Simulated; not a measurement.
# PbTiO3: isotropic strain −1.05 %

The reference is PbTiO$_{3}$ in the cubic perovskite structure (space group Pm-3m, No. 221; a = 3.9350 Å).

One thing is altered: the cell is scaled by 0.9895 in all directions; the atoms relax in the strained cell.

Method: r2SCAN (plane waves to 500 eV, PAW, spin-orbit coupling left out). Settings: 8×8×8 k-points, 0.05 eV Fermi–Dirac smearing.

The space group stays Pm-3m (No. 221) and the shortest interatomic distance drops by 0.039 bohr (3.718 bohr → 3.679 bohr). The energy goes up by 7.5 meV/atom and the pressure goes from zero to 6.55 GPa. The band gap shrinks by 0.04 eV to 1.88 eV and the width of the top valence band goes up by 0.11 eV, from 1.31 eV to 1.42 eV. The valley order (the lowest conduction-band minima on the path, energy above the VBM, named in the base's zone) goes from Γ 1.92 eV to Γ 1.88 eV; X along ⟨100⟩ 1.88 eV.

Final structure:

```
PbTiO3
1.0
    3.89372     0.00000     0.00000
    0.00000     3.89372     0.00000
    0.00000     0.00000     3.89372
Pb Ti O
1 1 3
Direct
  0.00000   0.00000   0.00000
  0.50000   0.50000   0.50000
  0.00000   0.50000   0.50000
  0.50000   0.50000   0.00000
  0.50000   0.00000   0.50000
```

With Pb present, leaving out spin-orbit coupling can change the band edges. Whether these cells are dynamically stable was not tested. All final runs are without spin polarisation. Many cubic perovskites are stable only at high temperature; tilts and polar distortions were not tested. This is not the structure that PbTiO3 has at room temperature and ambient pressure.

The program is a quantum-chemistry and plane-wave code.
